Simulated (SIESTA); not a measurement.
A relaxation of cell and atoms of Tc (P6_3/mmc, 2 atoms in the cell) with SIESTA.

Method of the run: GGA PBEsol, numerical atomic orbitals TZP, PseudoDojo PBEsol standard norm-conserving potentials (rewritten from UPF to PSML) in SIESTA.

The change in words: atoms on their sites; MeshCutoff: 400 Ry → 200 Ry; MD.TypeOfRun: default → CG; MD.Steps: default → 40; MD.MaxForceTol: default → 0.02 eV/Ang; MD.VariableCell: default → true; MD.MaxStressTol: default → 0.05 GPa. Reference geometry:
```
CELL_PARAMETERS angstrom
      1.36315    -2.36104     0.00000
      1.36315     2.36104     0.00000
      0.00000     0.00000     4.36805
ATOMIC_POSITIONS crystal
  Tc 0.33333 0.66667 0.26145
  Tc 0.66667 0.33333 0.75000
```

Reference input (self-consistent single point, DFT, GGA PBEsol, numerical atomic orbitals TZP, PseudoDojo PBEsol standard norm-conserving potentials (rewritten from UPF to PSML)): XC.functional = GGA; XC.authors = PBEsol; potentials = PseudoDojo PBEsol standard; PAO.BasisSize = TZP; PAO.EnergyShift = 0.01 Ry; MeshCutoff = 400 Ry; kgrid.MonkhorstPack = 5 5 3; OccupationFunction = MP; OccupationMPOrder = 0; ElectronicTemperature = 1160.45 K; MaxSCFIterations = 150; SCF.Mixer.Method = Pulay. This run's input differs from it in these lines:

```diff
@@ -17,4 +17,4 @@
 %block AtomicCoordinatesAndAtomicSpecies
-     1.363150000    0.787016574    1.142013568  1
-     1.363150000   -0.787016574    3.276037500  1
+     1.363150000    0.787015016    1.092012500  1
+     1.363150000   -0.787015016    3.276037500  1
 %endblock AtomicCoordinatesAndAtomicSpecies
@@ -25,3 +25,3 @@
 PAO.EnergyShift              0.01 Ry
-MeshCutoff                   400 Ry
+MeshCutoff                   200 Ry
 %block kgrid.MonkhorstPack
@@ -41,2 +41,7 @@
 Diag.ParallelOverK           true
+MD.TypeOfRun                 CG
+MD.Steps                     40
+MD.MaxForceTol               0.02 eV/Ang
+MD.VariableCell              true
+MD.MaxStressTol              0.05 GPa
 WriteForces                  true
```

Log, with long lists cut:

```
        iscf     Eharris(eV)        E_KS(eV)     FreeEng(eV)     dDmax    Ef(eV) dHmax(eV)
   scf:    1    -4591.618480    -4613.291212    -4613.298094  1.362375 -5.113348  4.750125
   scf:    2    -4614.932062    -4614.159733    -4614.165851  0.133204 -5.549290  2.957640
   scf:    3    -4614.986345    -4614.706387    -4614.713814  0.195770 -6.284924  0.027112
   scf:    4    -4614.706905    -4614.706700    -4614.713968  0.003752 -6.271057  0.035297
   scf:    5    -4614.706899    -4614.706809    -4614.714050  0.003085 -6.276743  0.007344
   scf:    6    -4614.706848    -4614.706829    -4614.714054  0.000838 -6.278394  0.001894
   scf:    7    -4614.706828    -4614.706829    -4614.714054  0.000018 -6.278450  0.001473
   scf:    8    -4614.706827    -4614.706828    -4614.714054  0.000043 -6.278631  0.000893
SCF Convergence by DM+H criterion
max |DM_out - DM_in|         :     0.0000429981
max |H_out - H_in|      (eV) :     0.0008929572
SCF cycle converged after 8 iterations

Using DM_out to compute the final energy and forces

siesta: E_KS(eV) =            -4614.7068

siesta: E_KS - E_eggbox =     -4614.7068

siesta: Atomic forces (eV/Ang):
     1   -0.000000    0.000015    0.000000
   [... lines left out ...]
siesta: Pressure (static):        -42.94482436  kBar
siesta: Pressure (total):        -42.94482436  kBar
No target stress found, assuming hydrostatic MD.TargetPressure.
Target stress (kBar)
outcell: Cell volume (Ang**3)        :     27.7525
        iscf     Eharris(eV)        E_KS(eV)     FreeEng(eV)     dDmax    Ef(eV) dHmax(eV)
siesta: Pressure (static):         15.52913286  kBar
siesta: Pressure (total):         15.52913286  kBar
   [... lines left out ...]
outcell: Cell angles (23,13,12) (deg):     89.9999     90.0001    119.9889
outcell: Cell volume (Ang**3)        :     27.7525

siesta: Program's energy decomposition (eV):
siesta: FreeEng =     -4614.720817

siesta: Stress tensor (static) (eV/Ang**3):
siesta:    -0.009540   -0.000000    0.000000
siesta:    -0.000000   -0.008855    0.000272
siesta:    -0.000000    0.000272   -0.010683

siesta: Constrained stress tensor (static) (eV/Ang**3):
siesta:    -0.009540   -0.000000    0.000000
siesta:    -0.000000   -0.008855    0.000272
siesta:     0.000000    0.000272   -0.010683

siesta: Cell volume =         27.752546 Ang**3

siesta: Pressure (static):
siesta:                Solid            Molecule  Units
siesta:           0.00010556          0.00010478  Ry/Bohr**3
siesta:           0.00969252          0.00962022  eV/Ang**3
siesta:          15.52913286         15.41329071  kBar
```

The relaxation ended unconverged. 

The starting cell has typed, rounded lattice constants, without a prior relaxation at this level. Its lattice was rescaled by up to half a per cent. Values carry the incompleteness of an atom-centred basis.

Cost on one core of a shared machine: roughly 5 min.
